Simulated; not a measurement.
# Co2C: pressure series

Take Co2C (space group Pnnm, No. 58; a = 4.301 Å, b = 4.314 Å, c = 2.840 Å; non-magnetic) as the base.

Cell and atoms are relaxed at each pressure.

Method: DFT with PBEsol, PAW potentials and a 420 eV plane-wave cutoff, spin-orbit coupling left out.

Notes on the quantities. enthalpy: H = E + PV relative to the base's energy.

| case | shortest interatomic distance | enthalpy | density |
|---|---|---|---|
| base | 3.547 bohr | – | 8.18 g/cm³ |
| pressure −2 GPa | 3.554 bohr | -0.11 eV/atom | 8.13 g/cm³ |
| pressure −1 GPa | 3.551 bohr | -0.05 eV/atom | 8.16 g/cm³ |
| pressure 0.3 GPa | 3.546 bohr | +0.02 eV/atom | 8.19 g/cm³ |
| pressure 0.7 GPa | 3.544 bohr | +0.04 eV/atom | 8.20 g/cm³ |
| pressure 1.5 GPa | 3.541 bohr | +0.08 eV/atom | 8.23 g/cm³ |
| pressure 3 GPa | 3.536 bohr | +0.16 eV/atom | 8.27 g/cm³ |
| pressure 5 GPa | 3.528 bohr | +0.27 eV/atom | 8.32 g/cm³ |
| pressure 7.5 GPa | 3.519 bohr | +0.41 eV/atom | 8.39 g/cm³ |
| pressure 10 GPa | 3.511 bohr | +0.54 eV/atom | 8.45 g/cm³ |

Load acts through the strain it causes; cell and atoms are relaxed under it. Whether these cells are dynamically stable was not tested. No other phases were tried under pressure. Seeded moments were not kept for the base. The final runs are not spin-polarised.
